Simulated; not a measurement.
**CsPbCl3, response to strain**

Take CsPbCl$_{3}$ in the cubic perovskite structure (space group Pm-3m, No. 221) as the base.

```yaml
crystal:
  lattice:
    - [5.61875, 0.00000, 0.00000]
    - [0.00000, 5.61875, 0.00000]
    - [0.00000, 0.00000, 5.61875]
  atoms:
    - { symbol: Cs, position: [0.00000, 0.00000, 0.00000] }
    - { symbol: Pb, position: [0.50000, 0.50000, 0.50000] }
    - { symbol: Cl, position: [0.00000, 0.50000, 0.50000] }
    - { symbol: Cl, position: [0.50000, 0.50000, 0.00000] }
    - { symbol: Cl, position: [0.50000, 0.00000, 0.50000] }
```

Cartesian axes are those of the cell as printed.

Strains are applied to the cell and any free atomic positions relax; under biaxial strain the out-of-plane vector relaxes too; under stress the whole cell relaxes.

Calculations: PBEsol, PAW, 420 eV (no spin-orbit coupling).

Notes on the quantities. pressure: mean of the normal stresses, compression positive.

```tsv
change	gap character	shortest interatomic distance	band gap	pressure	hole mass
base	–	2.809 Å	1.83 eV	0.00 GPa	0.17 mₑ (at R)
biaxial strain −4.69 %, plane normal [001], relaxed out of plane	direct at A	2.678 Å	(withheld)	2.76 GPa	0.15 mₑ out of plane, 0.12 mₑ in plane (at R)
biaxial strain −4.77 %, plane normal [110], relaxed out of plane	direct at T	(withheld)	1.23 eV	1.61 GPa	–
biaxial strain −0.53 %, plane normal [111], relaxed out of plane	direct at T	2.806 Å	1.80 eV	0.08 GPa	0.17 mₑ (at R)
uniaxial strain ε_zz = +1.05 %	direct at A	2.809 Å	1.83 eV	-0.25 GPa	(withheld)
uniaxial stress, 3 GPa tension along z	direct at A	2.783 Å	1.64 eV	–	0.32 mₑ along z, 0.17 mₑ across (at R)
```

Q: What belongs in the blanks?

A: 
- biaxial strain −4.69 %, plane normal [001], relaxed out of plane, band gap: 1.04 eV
- biaxial strain −4.77 %, plane normal [110], relaxed out of plane, shortest interatomic distance: 2.675 Å
- uniaxial strain ε_zz = +1.05 %, hole mass: 0.19 mₑ along z, 0.18 mₑ across (at R)

Spin-orbit coupling, missing from the scalar runs, can matter with Pb. Effective masses come from finite differences of ±0.01 Å⁻¹. Beyond what the load breaks, stability against distortions was not tested. Many cubic perovskites are stable only at high temperature; tilts and polar distortions were not tested. This is not the structure that CsPbCl3 has at room temperature and ambient pressure. Labels under gap character are those of the standard path for the cell's own space group; the R given with the hole masses is the cubic cell's label for the same point, called A or T in the strained cells.
